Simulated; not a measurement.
## fcc Al (1 1 1) on wurtzite GaN (0 0 1), 1 Al added to 3 surface sites at each interface (film strained to the substrate, faces as cut)

A periodic stack without vacuum, fcc Al (1 1 1) on wurtzite GaN (0 0 1), 1 Al added to 3 surface sites at each interface (film strained to the substrate, faces as cut): substrate slab Ga18N18, film Al18, surface cells [[-1, 1], [-1, -2]] and [[0, -2], [2, 0]], film strained by -2.5 and -2.5 %, faces Ga/N and Al/Al as cut (like faces can put a slab off its formula).

The start was prepared with a machine-learned potential, and the result is one local minimum, with the in-plane cell held and forces under 0.04 eV/Å; the film can end far from its bulk form.

Calculation: PBE (plane waves to 420 eV, PAW). No spin–orbit coupling; the runs are not spin-polarised; PBE gaps are too small against experiment. Its k-point mesh 6×6×1, Fermi–Dirac width 0.05 eV.

- interface area: 26.9 Å²
- period: 27.84 Å
- gaps between the outermost planes at the two interfaces: 0.18 and 1.42 Å
- Al–N contacts across the interfaces within 1.22 times the sum of covalent radii: 9, mean 1.90 Å
- Al–Ga contacts across the interfaces within 1.22 times the sum of covalent radii: 6, mean 2.75 Å
- estimate of the barrier: withheld, since the two interfaces are unlike
- slope of the mean potential energy in the substrate: -4.1 MV/cm × e

```xyz
54
Lattice="5.5742 -0.0004 -0.0632 -2.7876 4.8273 -0.0460 0.6150 -2.3168 27.8787" Properties=species:S:1:pos:R:3 pbc="T T T"
Ga    -0.9292     1.0040     0.6575
Ga     1.7979    -0.1120     0.6362
Ga     1.2871     2.8792     0.6135
Ga     0.7550     1.3029     3.3069
Ga     3.5405    -0.3043     3.2983
Ga    -2.0357     2.9103     3.2127
N     -1.0985     1.2720     2.6632
N      1.6863    -0.2960     2.6563
N      1.6499     2.9016     2.6079
N      0.7781     1.3367     5.2799
N      3.5648    -0.2717     5.2723
N     -2.0101     2.9454     5.2328
Ga    -1.0786     1.3559     5.9147
Ga     1.7094    -0.2712     5.9096
Ga     1.7239     2.9567     5.8569
Ga     0.8161     1.3913     8.5099
Ga     3.6039    -0.2184     8.5058
Ga    -1.9705     3.0006     8.5242
N     -1.0508     1.3837     7.9010
N      1.7371    -0.2311     7.8956
N      1.7416     2.9900     7.8435
N      0.8390     1.4251    10.4976
N      3.6277    -0.1858    10.4948
N     -1.9460     3.0347    10.5077
Ga    -1.0122     1.4346    11.1541
Ga     1.7756    -0.1711    11.1480
Ga     1.7787     3.0415    11.0964
Ga     0.8461     1.5098    13.7665
Ga     3.6542    -0.1732    13.7507
Ga    -1.8672     3.1009    13.7728
N     -0.9986     1.4612    13.1422
N      1.7945    -0.1244    13.1357
N      1.8152     3.0690    13.0841
N      0.9504     1.4083    15.7573
N      3.7464    -0.0131    15.7249
N     -1.9976     3.1273    15.7719
Al     3.9628     2.9675    17.7041
Al     0.9179     1.8797    17.7199
Al     5.5449    -0.0934    16.1001
Al     3.4144    -0.2528    17.7186
Al     1.2008     0.1802    19.9155
Al     4.0068     0.2493    20.2912
Al    -0.1938     2.6236    20.2273
Al     2.5592     2.6562    20.0848
Al     3.9950    -1.3210    22.5944
Al     1.1926    -1.2857    22.4908
Al     2.5637     1.1071    22.5076
Al    -0.1583     1.1110    22.5897
Al     4.0054     1.9837    24.7702
Al     1.2204     1.9389    24.9820
Al     5.4198    -0.4946    24.8956
Al     2.5850    -0.4777    24.8871
Al     2.7645     1.5074    15.9280
Al    -1.5387     0.4760    27.0909
```
